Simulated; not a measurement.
**Hypothetical P4_2/mnm WTe2: element substitutions**

The reference is WTe2 (space group P4_2/mnm, No. 136; a hypothetical phase, not in the database extracts checked).

```
WTe2
1.0
    6.65120     0.00000     0.00000
    0.00000     6.65120     0.00000
    0.00000     0.00000     3.67626
W Te
2 4
Direct
  0.50000   0.50000   0.50000
  0.00000   0.00000   0.00000
  0.78708   0.78708   0.50000
  0.28708   0.71292   0.00000
  0.71292   0.28708   0.00000
  0.21292   0.21292   0.50000
```

Each row replaces one element on all its sites; cell and atoms are relaxed.

Computed with PBE/PAW, without spin-orbit coupling.

| change | volume per atom | c/a ratio |
|---|---|---|
| base | 27.11 Å³ | 0.553 |
| Te → Sb | 26.31 Å³ | ? |
| W → Os | ? | 0.685 |
| Te → S | 18.61 Å³ | 0.550 |

### Question
Complete the table.

### Answer

- Te → Sb, c/a ratio: 0.515
- W → Os, volume per atom: 25.78 Å³

Stability against distortions was not tested. As relaxed here, WSb2, OsTe2 and WS2 are hypothetical phases, not in the database extracts checked. The final runs are not spin-polarised. OsTe2 changed shape markedly on relaxing (its c/a ratio rose) but kept the parent's space group. WTe2 and WS2 have a high density of states at the Fermi level and may be magnetic at this level.
